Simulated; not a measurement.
```
CELL_PARAMETERS angstrom
      2.52468     1.45763     4.41902
     -2.52468     1.45763     4.41902
      0.00000    -2.91525     4.41902
ATOMIC_POSITIONS crystal
  Li 0.25000 0.25000 0.25000
  Li 0.75000 0.75000 0.75000
  Nb 0.50000 0.50000 0.50000
  Nb 0.00000 0.00000 0.00000
  O  0.11656 0.38344 0.75000
  O  0.88344 0.61656 0.25000
  O  0.75000 0.11656 0.38344
  O  0.25000 0.88344 0.61656
  O  0.38344 0.75000 0.11656
  O  0.61656 0.25000 0.88344
```

Calculation: PBEsol, rigid bands (plane waves, PAW, scalar-relativistic). Condition of this run: hydrostatic pressure 15 GPa (the target of the relaxation). How the cell was made: cell and atoms relaxed with PBEsol, then loaded as said. This is the centrosymmetric paraelectric phase of LiNbO3 (R-3c), not the polar ground state (R3c).

What conductivity effective mass do dilute holes have at 300 K?

2.2 (x), 2.2 (y), 0.83 (z) mₑ.

Predict the electron conductivity mass (n e² τ/σ) at 300 K, by direction if it differs.

0.77 (x), 0.77 (y), 0.49 (z) mₑ.

And the band gap?

2.72 eV at this level; semilocal functionals usually fall short of the measured gap.

Rigid bands, one relaxation time for all states, no polarons. Spin-orbit coupling is left out.
